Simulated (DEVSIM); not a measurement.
System: Al/ZrO2/p-GaSb capacitor, at 300 K.

Layer 1 from the left is ZrO2, thickness (nm) 25.0. Layer 2 from the left is GaSb, thickness (nm) 14000, Na (cm⁻³) 3.6e15.

Metal gate on the left, work function 4.1 eV. Fixed charge at the semiconductor interface 0 cm⁻² (in units of +e); no interface traps.

This is a model device: material constants are rounded textbook-type values typed into the input, and sizes, dopings and lifetimes were drawn at random. Values at 300 K.

ZrO2: gap (eV) 5.7, affinity (eV) 2.6, permittivity 25. GaSb: gap (eV) 0.726, affinity (eV) 4.06, permittivity 15.7, Nc (cm⁻³) 2.1e17, Nv (cm⁻³) 1.8e19.

Simulated with DEVSIM: 1D Poisson equation in equilibrium, Boltzmann statistics, complete ionisation; no quantum confinement or tunnelling. Metal contacts follow the ideal Schottky-Mott rule: no Fermi-level pinning, no interface dipoles.

Q: What does the simulation give for the flat-band voltage, the minimum of the low-frequency capacitance, the threshold voltage (band bending 2φF)?

A: flat-band voltage -0.47 V; minimum of the low-frequency capacitance 0.0374 μF/cm²; threshold voltage (band bending 2φF) -0.04 V.
